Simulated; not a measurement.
A geometry from early in the relaxation of F on the unreconstructed (001) surface of TiAl3 (top plane 2 Al), one in a 1x1 cell, started at the site 'bridge Al-Al (span 2.7 Å)'.

```
CELL_PARAMETERS angstrom
      3.84619     0.00000     0.00000
      0.00000     3.84619     0.00000
      0.00000     0.00000    28.00000
ATOMIC_POSITIONS crystal
  Al 0.50000 0.00000 0.34996
  Al 0.00000 0.50000 0.34996
  Al 0.00000 0.00000 0.42513
  Ti 0.50000 0.50000 0.42282
  Al 0.99931 0.49887 0.50036
  Al 0.49887 0.99931 0.50036
  Al 0.48936 0.48936 0.57657
  Ti 0.99559 0.99559 0.57740
  Al 0.48783 0.99059 0.65077
  Al 0.99059 0.48783 0.65077
  F  0.26676 0.26676 0.69590
```

Set-up: 11 atoms, 8.4 Å thick at the start under the adsorbate (thin: gaps and levels are the slab's own); mesh 8x8x1; 0.1 eV smearing; dipole correction on; one frame; symmetry of the start imposed; no spin, no spin-orbit, no U, no dispersion correction.

Which of the free atoms feel forces over three tenths of the largest in PBE, and what are they? Held atoms (counted from 1): 1, 2, 3, 4.



| atom | Fx (eV/Å) | Fy | Fz |
|---|---|---|---|
| F11 | -0.09 | -0.09 | 0.87 |
| Al9 | 0.30 | -0.25 | -0.51 |
| Al10 | -0.25 | 0.30 | -0.51 |
